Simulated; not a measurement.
Start from SnSe2 in the CdI2 type structure (space group P-3m1, No. 164; a = 3.794 Å, c = 5.744 Å; layered, stacked along the Cartesian z axis). Axes: x lies along a and z along c of the hexagonal cell.

All numbers come from PBEsol-D3(BJ)/PAW, no SOC.

Base values:

| Property | Result |
|---|---|
| Pressure | 0.0 GPa |
| Shortest interatomic distance | 2.704 Å |
| Band gap | zero |

It is then changed as follows: uniaxial strain ε_xx = −1.00 %, all other strain components held at zero, atoms relaxed at fixed cell.

Task: Predict the new energy relative to the base, pressure, shortest interatomic distance and band gap.

Result: The energy rises by 0.9 meV/atom; the pressure (mean of the normal stresses, compression positive) goes from zero to 0.6 GPa; the shortest interatomic distance drops by 0.009 Å to 2.695 Å; the band gap is still zero.

Whether these cells are dynamically stable was not tested. All final runs are without spin polarisation. Gaps under 0.05 eV, about the width of the smearing, are given as zero. The cell is the one relaxed at this level, and its c is clearly shorter than measured. Real SnSe2 is a semiconductor, so the zero gap is an error of this level, not a property of the material.
